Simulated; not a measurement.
**A computed series for ScCl3: pressure series**

Base system: ScCl3 (space group R-3, No. 148; a = 6.350 Å, c = 17.717 Å (hexagonal axes); layered, stacked along the Cartesian z axis).

Cell and atoms are relaxed at each pressure.

Levels (PAW): PBE-D3(BJ) (420 eV, no spin-orbit coupling); r2SCAN+rVV10 (500 eV, without spin-orbit coupling).

The base cell above is that of PBE-D3(BJ); each level relaxes its own structures.

```csv
case,"lattice parameter a, PBE-D3(BJ)","lattice parameter a, r2SCAN+rVV10"
pressure 1.8 GPa,6.216 Å,___
pressure 4.2 GPa,6.090 Å,6.103 Å
pressure 9 GPa,5.914 Å,5.936 Å
pressure 18 GPa,5.702 Å,5.732 Å
pressure 30 GPa,5.516 Å,___
pressure 45 GPa,5.354 Å,5.392 Å
pressure 60 GPa,5.250 Å,___
```

Problem. What belongs in the blanks?

Solution. 
- pressure 1.8 GPa, lattice parameter a, r2SCAN+rVV10: 6.222 Å
- pressure 30 GPa, lattice parameter a, r2SCAN+rVV10: 5.552 Å
- pressure 60 GPa, lattice parameter a, r2SCAN+rVV10: 5.273 Å

PBE-D3(BJ) lies below r2SCAN+rVV10 in every row, by 0.006 Å to 0.038 Å. They put the cases in the same order.

Load acts through the strain it causes; cell and atoms are relaxed under it. No phonon test of stability was made. No other phases were tried under pressure. The final runs are not spin-polarised.
